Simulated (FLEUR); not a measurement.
**Several settings converged on Sn (R-3m, 2 atoms in the cell)**

```yaml
crystal:
  lattice:
    - [0.00000, 3.25423, 3.25423]
    - [3.25423, 0.00000, 3.25423]
    - [3.25423, 3.25423, 0.00000]
  atoms:
    - { symbol: Sn, position: [0.00443, 0.00443, 0.00443] }
    - { symbol: Sn, position: [0.25000, 0.25000, 0.25000] }
```

Base method: PBE, all-electron FLAPW (FLEUR), scalar-relativistic valence in FLEUR.

Base settings: Kmax = 4.1 1/bohr; GmaxXC = 12.3 1/bohr; xcFunctional = pbe; jspins = 1; l_soc = F; mode = hist; fermiSmearingEnergy = 0.00073499 Htr; mesh (inpgen div1-3) = 3 3 3; inpgen gamma flag = false; Gmax = 12.3 1/bohr.

Core times come from one kind of shared machine, to one figure; runs under 30 s give none.

**The k-point mesh**

Moved along: kpt_gamma.

The second cell is the first with its lattice scaled by 0.98.

Only quantities that move along the ladder and can be compared are tabulated.

| kpt_div | free energy less the last step's (meV/atom) | energy of the compressed cell less the first (meV/atom) | core time / last (rough) |
|---|---|---|---|
| 2 2 2 | 1072.43 | 168.77 | – |
| 3 3 3 | 286.45 | 80.67 | – |
| 5 5 5 | 37.42 | 59.38 | 0.2 |
| 7 7 7 | 7.14 | 57.15 | 0.2 |
| 10 10 10 | 0.00 | 56.76 | 1 |

Coarsest kpt_div that holds the energy of the compressed cell less the first within 2 meV/atom of the last step, with all finer ones: 7 7 7, at about 0.2 of the last step's time; the step before is off by 2.6 meV/atom.

Coarsest kpt_div that holds the free energy within 5 meV/atom: not settled: the last two steps still differ by 7.1 meV/atom, over half the tolerance, so the ladder does not show it.

**The k-point mesh at a smearing width of 0.05 eV**

In this ladder: fermiSmearingEnergy = 0.00183747 Htr. Moved along: kpt_gamma.

The second cell is the first with its lattice scaled by 0.98.

Only quantities that move along the ladder and can be compared are tabulated.

```tsv
kpt_div	free energy less the last step's (meV/atom)	energy of the compressed cell less the first (meV/atom)	core time / last (rough)
3 3 3	280.31	81.25	0.2
5 5 5	33.92	59.50	0.3
7 7 7	4.01	57.36	0.6
8 8 8	0.00	57.08	1
```

Coarsest kpt_div that holds the energy of the compressed cell less the first within 1 meV/atom of the last step, with all finer ones: 7 7 7; the step before is off by 2.4 meV/atom.

Coarsest kpt_div that holds the free energy within 5 meV/atom: not settled: the last two steps still differ by 4.0 meV/atom, over half the tolerance, so the ladder does not show it.

**The mesh under tetrahedron occupations**

In this ladder: mode = tetra; fermiSmearingEnergy = 0.0001 Htr; kpt_gamma = true.

Only quantities that move along the ladder and can be compared are tabulated.

| kpt_div | free energy less the last step's (meV/atom) | core time / last (rough) |
|---|---|---|
| 4 4 4 | 98.90 | 0.1 |
| 6 6 6 | 17.39 | 0.2 |
| 9 9 9 | 1.77 | 0.6 |
| 11 11 11 | 0.00 | 1 |

Coarsest kpt_div that holds the free energy within 5 meV/atom of the last step, with all finer ones: 9 9 9; the step before is off by 17 meV/atom.

On the base run: the starting cell has typed, rounded lattice constants, without a prior relaxation at this level. Its lattice was rescaled by up to half a per cent. One atom was moved a little off its site on purpose. Values depend on the basis (sphere radii, cutoffs, local orbitals), which need not be converged.
